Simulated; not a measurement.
Consider ZrSi$_{2}$ (space group Cmcm, No. 63; a = 3.704 Å, b = 14.792 Å, c = 3.679 Å).

Structures relaxed with PBE (plane waves to 420 eV, PAW, without spin-orbit coupling).

Base:

Simulated powder pattern, Cu Kα1, λ = 1.54056 Å (kinematic, ideal powder, no thermal factors, no anomalous dispersion; the 8 strongest lines at most, above 2 %, up to 2θ = 90°):

| 2θ (°) | I/Imax (%) | hkl |
|---|---|---|
| 24.76 | 18 | (110) |
| 27.05 | 36 | (021) |
| 30.15 | 15 | (130) |
| 36.41 | 17 | (060) |
| 38.93 | 21 | (150) |
| 39.01 | 100 | (131) |
| 44.19 | 16 | (061) |
| 49.15 | 15 | (200) |

It is then changed as follows: the cell is scaled by 0.9694 in all directions; the atoms relax in the strained cell.

Problem. Predict the new powder pattern.

Solution. 
Simulated powder pattern, Cu Kα1, λ = 1.54056 Å (kinematic, ideal powder, no thermal factors, no anomalous dispersion; the 8 strongest lines at most, above 2 %, up to 2θ = 90°):

```tsv
2θ (°)	I/Imax (%)	hkl
25.55	18	(110)
27.92	36	(021)
37.60	18	(060)
40.21	20	(150)
40.29	100	(131)
45.66	15	(061)
50.81	15	(200)
51.19	14	(002)
```

The indices refer to the base's conventional cell; one index is shown for lines that coincide.

Stability against distortions was not tested. The final runs are not spin-polarised.

The program is a quantum-chemistry and plane-wave code.
